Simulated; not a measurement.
Surface energy of the (31-42) surface of hcp Ru in its 1x1 cell, outermost plane spacing 0.21 Å in the ideal cut, worked from total energies, which count from the potentials' own zero.

Calculation: PBE (plane waves to 420 eV, PAW).

Set-up: 34 atoms, 10.2 Å thick at the start (thin: gaps and levels are the slab's own); mesh 6x6x1; 0.1 eV smearing; dipole correction on; all atoms relaxed; start symmetry kept, larger cells not searched; no spin, no spin-orbit, no U.

```tsv
quantity	value
slab, Ru34	-199857.5649 eV
bulk cell, Ru2, on the slab's in-plane mesh	-11757.3773 eV
area of one face	44.034 Å²
```

Q: What surface energy follows, as the mean over the slab's two faces?

A: the slab holds N = 17 bulk cells, so E(slab) − N·E(bulk) = 17.849 eV. Divided by 2A = 88.07 Å² this is 202.7 meV/Å², and with 1 eV/Å² = 16.02 J/m², γ = 3.25 J/m².
